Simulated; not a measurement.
Band offset of AlAs/GaAs (001) on AlAs by the potential line-up, from a (001) superlattice of 6 double layers of AlAs and 6 of GaAs (both in the zinc blende type), in-plane lattice that of AlAs strained by -1 %; the cell holds Al6As12Ga6. Offsets are the edge of GaAs less that of AlAs.

Methods: PBE (plane waves to 420 eV, PAW); HSE06 (plane waves to 420 eV, PAW). Geometries and values that name no level are of the first. No spin–orbit coupling; PBE gaps are too small against experiment. Its k-point mesh 8×8×1, Fermi–Dirac width 0.01 eV. HSE06 ran on meshes of its own (5×5×4); its edges and gaps are taken over the mesh and over extra points off it, mostly where PBE has its edges.

```csv
quantity (eV),AlAs,GaAs
valence edge over the bulk's mean potential (HSE06),0.698,1.339
conduction edge over the same (HSE06),2.754,2.430
```

In the superlattice the mean electrostatic potential energy in GaAs lies -0.123 eV against that in AlAs (PBE).

Question: Work out the offsets and the type of alignment.

Answer: Valence: 1.339 − (0.698) + (-0.123) = +0.52 eV. Conduction: 2.430 − (2.754) + (-0.123) = -0.45 eV. The junction is type I (straddling).
